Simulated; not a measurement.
Input and output of a self-consistent single point for LaAl₃Au (I4mm, 5 atoms in the cell) (unnamed code).

Method of the run: LDA (PW92), PAW files made with PBE (plane waves; the unnamed code).

```yaml
crystal:
  lattice:
    - [-2.18146, 2.18146, 5.46097]
    - [2.18146, -2.18146, 5.46097]
    - [2.18146, 2.18146, -5.46097]
  atoms:
    - { symbol: La, position: [0.98908, 0.98908, 0.00000] }
    - { symbol: Al, position: [0.39835, 0.39835, 0.00000] }
    - { symbol: Al, position: [0.25027, 0.75027, 0.50000] }
    - { symbol: Al, position: [0.75027, 0.25027, 0.50000] }
    - { symbol: Au, position: [0.62802, 0.62802, 0.00000] }
```

Reference input (self-consistent single point, DFT, PBEsol, plane waves, PAW files made with PBE): kpoints.mp_grid.grid = 7 7 7; hamiltonian.xc = pbesol; hamiltonian.pseudopotentials = {kind: paw} (the program's default PAW files); scf.occupations.method = fermi_dirac; scf.occupations.width = 0.1 eV. This run's input differs from it in these lines:

Unnamed-code input:
```diff
@@ -14,3 +14,3 @@
 hamiltonian:
-  xc: pbesol
+  xc: lda
   pseudopotentials: { paw: { folder: ./paw }, kind: paw }
```

Output, abridged:

```
SCF iter   1: F=—  HF=-20508.792017 eV  |F-HF|=—  |Δ(HF+E_count)|=         —  Δρ=5.61e-1  dr2=7.03e2  ethr=3.10e-3  ⟨swp⟩=6.3  Hψ=9683  notcnv=0
all-band conjugate gradients solve this SCF's bands
automatic band count: the SCF goes on with 30 bands, as 25 were too few: the levels above may hold too much charge
preconditioner: auto → Kerker (q_TF=auto, 2.317 Å⁻¹)
SCF iter   2: F=—  HF=-20489.377196 eV  |F-HF|=—  |Δ(HF+E_count)|=    1.94e1  Δρ=1.95e-1  dr2=7.48e1  ethr=3.10e-3  ⟨swp⟩=4.0  Hψ=3558  notcnv=0
   [... lines left out ...]
SCF iter  12: F=—  HF=-20484.740729 eV  |F-HF|=—  |Δ(HF+E_count)|=   1.61e-3  Δρ=8.44e-4  dr2=8.70e-4  ethr=1.20e-5  ⟨swp⟩=2.0  Hψ=2154  notcnv=0
SCF iter  13: F=—  HF=-20484.740355 eV  |F-HF|=—  |Δ(HF+E_count)|=   3.74e-4  Δρ=1.99e-4  dr2=5.37e-5  ethr=2.23e-6  ⟨swp⟩=2.0  Hψ=2100  notcnv=0
SCF iter  14: F=—  HF=-20484.740334 eV  |F-HF|=—  |Δ(HF+E_count)|=   2.07e-5  Δρ=1.03e-5  dr2=1.91e-7  ethr=1.38e-7  ⟨swp⟩=2.0  Hψ=1837  notcnv=0
SCF iter  15: F=-20484.740334 eV  HF=-20484.740334 eV  |F-HF|=1.40e-8  |Δ(HF+E_count)|=   4.11e-8  Δρ=2.94e-6  dr2=1.65e-8  ethr=2.56e-10  ⟨swp⟩=8.4  Hψ=6380  notcnv=0
SCF 1 converged in 15 iterations: F = -20484.740334 eV  dr2 = 1.65e-8
Free energy (F): -20484.740334 eV
Internal energy: -20484.691040 eV  (E = F + TS)
E sigma→0 (E₀):  -20484.715687 eV
Entropy (-TS):   -0.049294 eV (-9.859 meV/atom)
Fermi energy:    10.625144 eV
--- Forces (eV/Å), atoms counted from 1 ---
  atom   1  La    -0.00000000     0.00000000     0.02721246
  atom   2  Al    -0.00000000     0.00000000     0.14130631
  atom   3  Al    -0.00000000     0.00000000    -0.09941837
  atom   4  Al     0.00000000    -0.00000000    -0.09941837
  atom   5  Au     0.00000000     0.00000000     0.03033421
--- Stress (GPa, compression-positive) ---
       -3.447493       0.000000      -0.000000
        0.000000      -3.447493       0.000000
       -0.000000      -0.000000      -4.235488
  P = ⅓ Tr σ = -3.7102 GPa (-37.102 kbar)
  The stress holds the Pulay correction. Without it, at fixed plane waves, as pw.x and ABINIT print it: P = -3.7295 GPa
```

The run converged in 15 iterations. Against the reference run the pressure goes from -1.51 to -3.71 GPa and the largest force goes from 0.098 to 0.141 eV/Å.

The starting cell comes from a database of computed structures (which also holds hypothetical and non-ambient phases and stackings), without a prior relaxation at this level. With a pressure of about -4 GPa the cell is away from its equilibrium volume at this level. The unnamed code's pressure includes its estimate of the finite-basis (Pulay) stress.
